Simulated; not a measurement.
Given:

End structure of the (115) surface of silicon, 2 pairs of surface atoms bonded, one Cl, on a paired Si at depth 0.0 Å (bottom of the slab: built like the top, H on every dangling bond, free):

```yaml
crystal:
  lattice:
    - [7.73575, 0.00000, 0.00000]
    - [1.93394, 10.04903, 0.00000]
    - [0.00000, 0.00000, 32.00000]
  atoms:
    - { symbol: Si, position: [0.09161, 0.00387, 0.30172] }
    - { symbol: Si, position: [0.40472, 0.00144, 0.30120] }
    - { symbol: Si, position: [0.43734, 0.21734, 0.32211] }
    - { symbol: Si, position: [0.95412, 0.22075, 0.32275] }
    - { symbol: Si, position: [0.18424, 0.63392, 0.33480] }
    - { symbol: Si, position: [0.49787, 0.63218, 0.33406] }
    - { symbol: Si, position: [0.52323, 0.85037, 0.35440] }
    - { symbol: Si, position: [0.05067, 0.85209, 0.35488] }
    - { symbol: Si, position: [0.18528, 0.26800, 0.36466] }
    - { symbol: Si, position: [0.68587, 0.25256, 0.36108] }
    - { symbol: Si, position: [0.62536, 0.47743, 0.38594] }
    - { symbol: Si, position: [0.13458, 0.48735, 0.38900] }
    - { symbol: Si, position: [0.27785, 0.89281, 0.39931] }
    - { symbol: Si, position: [0.77758, 0.88523, 0.39250] }
    - { symbol: Si, position: [0.72307, 0.10750, 0.41950] }
    - { symbol: Si, position: [0.22115, 0.11564, 0.42125] }
    - { symbol: Si, position: [0.37571, 0.51723, 0.43024] }
    - { symbol: Si, position: [0.86660, 0.52033, 0.42730] }
    - { symbol: Si, position: [0.81387, 0.74198, 0.45213] }
    - { symbol: Si, position: [0.31581, 0.74002, 0.45470] }
    - { symbol: Si, position: [0.46296, 0.14815, 0.46160] }
    - { symbol: Si, position: [0.96296, 0.14815, 0.46160] }
    - { symbol: Si, position: [0.90741, 0.37037, 0.48628] }
    - { symbol: Si, position: [0.40741, 0.37037, 0.48628] }
    - { symbol: Si, position: [0.55556, 0.77778, 0.49450] }
    - { symbol: Si, position: [0.05556, 0.77778, 0.49450] }
    - { symbol: Si, position: [0.00000, 0.00000, 0.51917] }
    - { symbol: Si, position: [0.50000, 0.00000, 0.51917] }
    - { symbol: Si, position: [0.65081, 0.40599, 0.52903] }
    - { symbol: Si, position: [0.14795, 0.40737, 0.52659] }
    - { symbol: Si, position: [0.09231, 0.63105, 0.55066] }
    - { symbol: Si, position: [0.59663, 0.62827, 0.55379] }
    - { symbol: Si, position: [0.73874, 0.04334, 0.56085] }
    - { symbol: Si, position: [0.24116, 0.03206, 0.55945] }
    - { symbol: Si, position: [0.18608, 0.25422, 0.58250] }
    - { symbol: Si, position: [0.68340, 0.26365, 0.58935] }
    - { symbol: Si, position: [0.83851, 0.67493, 0.59444] }
    - { symbol: Si, position: [0.33143, 0.65386, 0.59331] }
    - { symbol: Si, position: [0.29246, 0.87450, 0.61601] }
    - { symbol: Si, position: [0.78074, 0.89934, 0.62011] }
    - { symbol: Si, position: [0.94056, 0.28612, 0.62888] }
    - { symbol: Si, position: [0.40946, 0.30081, 0.62700] }
    - { symbol: Si, position: [0.29358, 0.51931, 0.65223] }
    - { symbol: Si, position: [0.00915, 0.50116, 0.63328] }
    - { symbol: Si, position: [0.02991, 0.97452, 0.64692] }
    - { symbol: Si, position: [0.51270, 0.93457, 0.65786] }
    - { symbol: Si, position: [0.36560, 0.14661, 0.67949] }
    - { symbol: Si, position: [0.05117, 0.15337, 0.68846] }
    - { symbol: H, position: [0.03083, 0.96606, 0.25958] }
    - { symbol: H, position: [0.48154, 0.96340, 0.25881] }
    - { symbol: H, position: [0.41374, 0.31003, 0.28515] }
    - { symbol: H, position: [0.93115, 0.31317, 0.28574] }
    - { symbol: H, position: [0.12406, 0.59499, 0.29271] }
    - { symbol: H, position: [0.57076, 0.59786, 0.29106] }
    - { symbol: Cl, position: [0.46535, 0.19780, 0.73699] }
```

Set-up: 55 atoms, 15.8 Å thick at the start with caps and adatoms; mesh 4x3x1; 0.025 eV smearing; dipole correction on; 8 atoms held, the rest relaxed; no symmetry held; spin-polarised, ending with about 1.0 μB a cell; orders that need a larger cell were not tried, no spin-orbit, no U. In PBE it lies 0.18 eV a 1x1 cell over the lowest computed structure of the same composition (2 pairs of surface atoms bonded, one Cl, on a paired Si at depth 1.1 Å).

Question: Estimate the gap of the slab on its k-mesh that PBE returns for this input.

Answer: 0.41 eV

Question: Estimate the highest filled level below the top vacuum level that PBE returns for this input.

Answer: 5.30 eV
